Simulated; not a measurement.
**A computed series for CdSe: element substitutions**

Start from CdSe in the wurtzite structure (space group P6_3mc, No. 186).

```xyz
4
Lattice="4.3019 0.0000 0.0000 -2.1510 3.7256 0.0000 0.0000 0.0000 7.0212" Properties=species:S:1:pos:R:3 pbc="T T T"
Cd     2.1510     1.2419     0.0032
Cd     0.0000     2.4837     3.5138
Se     2.1510     1.2419     4.3865
Se     0.0000     2.4837     0.8758
```

Each row replaces one element on all its sites; cell and atoms are relaxed.

Calculations: PBEsol/PAW, scalar-relativistic without spin-orbit coupling.

Candidates:
(a) Se → Br
(b) Cd → In
(c) Cd → Sn
(d) Se → S

For the base:

* **Shortest interatomic distance**: 2.633 Å

Problem. Order them by shortest interatomic distance, lowest first.

Solution. (d) Se → S (2.521 Å), (b) Cd → In (2.742 Å), (a) Se → Br (2.829 Å), (c) Cd → Sn (2.900 Å)

A substituted structure can be a hypothetical phase: it was relaxed in the symmetry of its start and not tested for stability.
